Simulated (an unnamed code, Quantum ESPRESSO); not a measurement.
An unnamed-code input for a self-consistent single point of ZnCoF6 (P1, 8 atoms in the cell) (DFT, PBEsol, plane waves, PAW files made with PBE):

Unnamed-code input:
```yaml
crystal:
  lattice:
    - [2.393764, 1.382041, 4.245665]
    - [-2.393764, 1.382041, 4.245665]
    - [0.000000, -2.764081, 4.245665]
  atoms:
    - { symbol: Zn, position: [0.492938, 0.512873, 0.496070] }
    - { symbol: Co, position: [-0.001183, 0.003973, -0.002704], spin: 3.0 }
    - { symbol: F, position: [0.376045, 0.766947, 0.088601] }
    - { symbol: F, position: [0.632264, 0.227035, 0.903268] }
    - { symbol: F, position: [0.090572, 0.361572, 0.789296] }
    - { symbol: F, position: [0.906967, 0.621058, 0.222186] }
    - { symbol: F, position: [0.778006, 0.107824, 0.366296] }
    - { symbol: F, position: [0.224393, 0.898718, 0.636988] }
kpoints:
  mp_grid: { grid: [4, 4, 4] }
hamiltonian:
  xc: pbesol
  pseudopotentials: { paw: { folder: ./paw }, kind: paw }
magnetization:
  spin_polarized: true
scf:
  occupations: { method: fermi_dirac, width: 0.05 }
output:
  forces: true
  eigenvalues: true
  stress: true
```

Question: Write the same calculation as an input for Quantum ESPRESSO.

Answer: This is the input that was run; spellings and numerical settings could be chosen otherwise.

```fortran
&CONTROL
   calculation = 'scf'
   prefix = 'run'
   outdir = './tmp/'
   pseudo_dir = './'
   tprnfor = .true.
   tstress = .true.
/
&SYSTEM
   ibrav = 0
   nat = 8
   ntyp = 3
   ecutwfc = 55
   ecutrho = 330
   occupations = 'smearing'
   smearing = 'fd'
   degauss = 0.0036749
   nspin = 2
   starting_magnetization(2) = 0.333
   input_dft = 'pbesol'
/
&ELECTRONS
   conv_thr = 1.0d-10
   mixing_beta = 0.4
/
ATOMIC_SPECIES
Zn    65.3800  Zn.pbe-dn-kjpaw_psl.1.0.0.UPF
Co    58.9332  Co.pbe-n-kjpaw_psl.1.0.0.UPF
F     18.9984  F.pbe-n-kjpaw_psl.1.0.0.UPF
ATOMIC_POSITIONS {crystal}
Zn    0.4929380000    0.5128730000    0.4960700000
Co   -0.0011830000    0.0039730000   -0.0027040000
F     0.3760450000    0.7669470000    0.0886010000
F     0.6322640000    0.2270350000    0.9032680000
F     0.0905720000    0.3615720000    0.7892960000
F     0.9069670000    0.6210580000    0.2221860000
F     0.7780060000    0.1078240000    0.3662960000
F     0.2243930000    0.8987180000    0.6369880000
K_POINTS {automatic}
4 4 4  0 0 0
CELL_PARAMETERS {angstrom}
   2.3937640000     1.3820410000     4.2456650000
  -2.3937640000     1.3820410000     4.2456650000
   0.0000000000    -2.7640810000     4.2456650000
```

Basis, cutoffs, solver keys and any potentials are the target program's own. This input uses DFT, PBEsol, plane waves, PSlibrary PAW (PBE) pseudopotentials.

The starting cell comes from a database of computed structures (which also holds hypothetical and non-ambient phases and stackings), without a prior relaxation at this level. Its lattice was rescaled by a random factor within 2.5 % of one. For this run, on top of that: atoms moved at random.
